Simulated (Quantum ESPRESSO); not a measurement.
Output of a Quantum ESPRESSO run (abridged):

```
     Message from routine setup:
     using ibrav=0 with symmetry is DISCOURAGED, use correct ibrav instead
     G-vector sticks info
     --------------------
     sticks:   dense  smooth     PW     G-vecs:    dense   smooth      PW
     Sum        1135     913    265                24933    17933    2891

     bravais-lattice index     =            0
     lattice parameter (alat)  =       8.0713  a.u.
     unit-cell volume          =     371.7998 (a.u.)^3
     number of atoms/cell      =            4
     number of atomic types    =            2
     number of electrons       =        63.00
     number of Kohn-Sham states=           38
     kinetic-energy cutoff     =      50.0000  Ry
     charge density cutoff     =     250.0000  Ry
     scf convergence threshold =      1.0E-09
     mixing beta               =       0.7000
     number of iterations used =            8  plain     mixing
     Exchange-correlation= SLA  PZ   NOGX NOGC
                           (   1   1   0   0   0   0   0)

     crystal axes: (cart. coord. in units of alat)
               a(1) = (   0.000000   0.707107   0.707107 )
               a(2) = (   0.707107   0.000000   0.707107 )
               a(3) = (   0.707107   0.707107   0.000000 )

     reciprocal axes: (cart. coord. in units 2 pi/alat)
               b(1) = ( -0.707107  0.707107  0.707107 )
               b(2) = (  0.707107 -0.707107  0.707107 )
               b(3) = (  0.707107  0.707107 -0.707107 )

     ./li_lda_v1.4.uspp.F.UPF
     Pseudo is Ultrasoft, Zval =  3.0
     Using radial grid of  751 points,  5 beta functions with:
     Q(r) pseudized with 10 coefficients,  rinner =    1.150   1.150   1.150

     ./zn_lda_v1.uspp.F.UPF
     Pseudo is Ultrasoft, Zval = 20.0
     Using radial grid of  943 points,  6 beta functions with:
     Q(r) pseudized with  8 coefficients,  rinner =    1.100   1.100   1.100
                                                       1.100   1.100

     atomic species   valence    mass     pseudopotential
     Li                3.00     6.94000     Li( 1.00)
     Zn               20.00    65.38000     Zn( 1.00)

     48 Sym. Ops., with inversion, found

   Cartesian axes

     site n.     atom                  positions (alat units)
         1        Li     tau(   1) = (   0.0000000   0.0000000   0.0000000  )
         2        Zn     tau(   2) = (   0.3535534   0.3535534   0.3535534  )
         3        Zn     tau(   3) = (   1.0606602   1.0606602   1.0606602  )
         4        Zn     tau(   4) = (   0.7071068   0.7071068   0.7071068  )

     number of k points=    10  Gaussian smearing, width (Ry)=  0.0073
                       cart. coord. in units 2pi/alat
        k(    1) = (   0.0000000   0.0000000   0.0000000), wk =   0.0160000
        k(    2) = (   0.1414214   0.1414214  -0.1414214), wk =   0.1280000
        k(    3) = (   0.2828427   0.2828427  -0.2828427), wk =   0.1280000
   [... 7 lines left out ...]

     Dense  grid:    24933 G-vectors     FFT dimensions: (  45,  45,  45)

     Smooth grid:    17933 G-vectors     FFT dimensions: (  40,  40,  40)

     Initial potential from superposition of free atoms

     starting charge      62.5489, renormalised to      63.0000

     Self-consistent Calculation

     iteration #  1     ecut=    50.00 Ry     beta= 0.70
     Davidson diagonalization with overlap
     ethr =  1.00E-02,  avg # of iterations =  2.0

     total energy              =   -1397.13363425 Ry
     estimated scf accuracy    <       1.49675880 Ry

     iteration #  2     ecut=    50.00 Ry     beta= 0.70
     Davidson diagonalization with overlap
     ethr =  2.38E-03,  avg # of iterations =  2.7

     total energy              =   -1397.66577471 Ry
     estimated scf accuracy    <       2.84940341 Ry

     iteration #  3     ecut=    50.00 Ry     beta= 0.70
     Davidson diagonalization with overlap
     ethr =  2.38E-03,  avg # of iterations =  2.0

     total energy              =   -1398.05813887 Ry
     estimated scf accuracy    <       0.05189379 Ry

   [... 5 blocks of this kind left out ...]

     iteration #  9     ecut=    50.00 Ry     beta= 0.70
     Davidson diagonalization with overlap
     ethr =  1.56E-10,  avg # of iterations =  2.0

     total energy              =   -1398.07216622 Ry
     estimated scf accuracy    <          1.1E-09 Ry

     iteration # 10     ecut=    50.00 Ry     beta= 0.70
     Davidson diagonalization with overlap
     ethr =  1.78E-12,  avg # of iterations =  2.6

     End of self-consistent calculation

          k = 0.0000 0.0000 0.0000 (  2229 PWs)   bands (ev):

  -114.2048-114.1624-114.1621 -68.8152 -68.8152 -68.8152 -68.7775 -68.7775
   -68.7775 -68.7722 -68.7722 -68.7722 -33.6215   1.8681   3.3914   3.3914
     3.6730   3.6730   3.6730   3.6916   3.6916   3.6916   4.3729   4.3729
     4.4210   4.4210   4.4223   4.4223   4.4223  14.1275  14.1275  14.1275
    14.4535  14.9263  14.9263  14.9263  16.8562  16.8563

          k = 0.1414 0.1414-0.1414 (  2208 PWs)   bands (ev):

  -114.2047-114.1624-114.1621 -68.8153 -68.8153 -68.8149 -68.7770 -68.7770
   -68.7765 -68.7735 -68.7723 -68.7723 -33.6213   2.3030   3.4548   3.4548
     3.5537   3.6061   3.6061   3.7994   3.7994   3.9356   4.2815   4.2905
     4.2905   4.3636   4.3636   4.4796   4.4796  10.1778  13.1747  13.1747
    14.2851  15.4609  15.4609  16.0140  16.9147  16.9147

   [... 8 blocks of this kind left out ...]

     the Fermi energy is    11.4128 ev

!    total energy              =   -1398.07216622 Ry
     estimated scf accuracy    <          4.8E-10 Ry
     smearing contrib. (-TS)   =      -0.00093882 Ry
     internal energy E=F+TS    =   -1398.07122740 Ry

     The total energy is F=E-TS. E is the sum of the following terms:
     one-electron contribution =   -1169.85308299 Ry
     hartree contribution      =     602.31476349 Ry
     xc contribution           =    -127.81055073 Ry
     ewald contribution        =    -702.72235718 Ry

     convergence has been achieved in  10 iterations

     Forces acting on atoms (cartesian axes, Ry/au):

     atom    1 type  1   force =     0.00000000   -0.00000000   -0.00000000
   [... zero for the other atoms too ...]

     Total force =     0.000000     Total SCF correction =     0.000000

          total   stress  (Ry/bohr**3)                   (kbar)     P=      -56.21
  -0.00038211  -0.00000000  -0.00000000          -56.21       -0.00       -0.00
  -0.00000000  -0.00038211  -0.00000000           -0.00      -56.21       -0.00
  -0.00000000  -0.00000000  -0.00038211           -0.00       -0.00      -56.21

   JOB DONE.
```

Task: Reconstruct the input of this run.

Result: Other spellings and defaults could give the same log, and not every line can be read from it. The input that was run (DFT, LDA (PZ), plane waves, GBRV 1.5 ultrasoft (LDA) pseudopotentials):

```fortran
&CONTROL
    calculation = 'scf'
    prefix = 'LiZn3'
    outdir = './tmp'
    pseudo_dir = './'
    tprnfor = .true.
    tstress = .true.
/
&SYSTEM
    ibrav = 0
    nat = 4
    ntyp = 2
    ecutwfc = 50
    ecutrho = 250
    occupations = 'smearing'
    smearing = 'gaussian'
    degauss = 0.0073499
/
&ELECTRONS
    conv_thr = 1.0d-9
/
ATOMIC_SPECIES
Li     6.9400  li_lda_v1.4.uspp.F.UPF
Zn    65.3800  zn_lda_v1.uspp.F.UPF
ATOMIC_POSITIONS {crystal}
Li    0.00000000    0.00000000    0.00000000
Zn    0.25000000    0.25000000    0.25000000
Zn    0.75000000    0.75000000    0.75000000
Zn    0.50000000    0.50000000    0.50000000
K_POINTS {automatic}
5 5 5  0 0 0
CELL_PARAMETERS {angstrom}
   0.00000000     3.02014300     3.02014300
   3.02014300     0.00000000     3.02014300
   3.02014300     3.02014300     0.00000000
```

The starting cell comes from a database of computed structures (which also holds hypothetical and non-ambient phases and stackings), without a prior relaxation at this level. Its lattice was rescaled by up to half a per cent. With a pressure of about -6 GPa the cell is away from its equilibrium volume at this level.
